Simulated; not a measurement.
**A computed series for BaSnO3: point defects**

Consider a 15-atom supercell of BaSnO3 in the cubic perovskite structure (space group Pm-3m, No. 221; a = 4.1313 Å) at its relaxed geometry.

One neutral defect a cell, atoms relaxed at fixed cell.

Calculations: r2SCAN, spin-orbit coupling left out.

| change | largest displacement of a host atom from its site in the perfect cell | pressure |
|---|---|---|
| perfect supercell | – | 0.0 GPa |
| Ba vacancy, symmetric start | 0.09 Å | -2.3 GPa |
| O on a Ba site (antisite) | 0.12 Å | [?] |
| O on a Sn site (antisite), symmetric start | 0.12 Å | 1.7 GPa |

Task: Complete the table.

Result: 
- O on a Ba site (antisite), pressure: -1.8 GPa

BaSnO3 itself is non-magnetic; other magnetic states of the defect cells were not ruled out. In so small a cell the defect repeats every few ångströms: this is an ordered compound, not a dilute defect. A case with no gap was solved on a k-mesh chosen for an insulator, which is coarse for it. Defects with a symmetric start kept the site's symmetry and may sit on a saddle; the others started slightly shaken. Starting moments died away, wholly or in part, for O on a Sn site (antisite); another magnetic solution may exist.
